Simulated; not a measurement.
Evanescent states of LiTaO3 (R3c, 10 atoms a cell, 10.5 Å³ an atom) along the normal of (001)

Calculation: r2SCAN (plane waves, PAW).

The gap is the functional's own, uncorrected, and κ follows it; spin-orbit coupling is left out. Mid-gap values are interpolated between the computed energies.

Energies count from the valence-band top; κ is the least over a 12×12 mesh across the current.

| E (eV) | κ (1/Å) | where |
|---|---|---|
| 0.10 | 0.213 | off Γ |
| 0.32 | 0.287 | Γ |
| 0.53 | 0.322 | Γ |
| 0.73 | 0.350 | Γ |
| 0.94 | 0.375 | Γ |
| 1.16 | 0.389 | off Γ |
| 1.36 | 0.400 | off Γ |
| 1.57 | 0.408 | off Γ |
| 1.78 | 0.413 | off Γ |
| 2.00 | 0.415 | off Γ |
| 2.21 | 0.413 | off Γ |
| 2.42 | 0.408 | off Γ |
| 2.62 | 0.400 | off Γ |
| 2.83 | 0.389 | off Γ |
| 3.04 | 0.375 | off Γ |
| 3.25 | 0.356 | off Γ |
| 3.46 | 0.332 | off Γ |
| 3.67 | 0.301 | off Γ |
| 3.88 | 0.258 | Γ |
| 4.09 | 0.194 | Γ |
| 4.30 | 0.072 | Γ |

### Question
How thick must the barrier be to attenuate the transmission by 10^8 when the electrodes' Fermi level lies at 2.42 eV, and what attenuation does that film give at 1.57 eV?

### Answer
d = 8 ln 10 / (2 × 0.408) = 22.6 Å. At 1.57 eV it gives 8 × 0.408/0.408 = 8.0 decades.
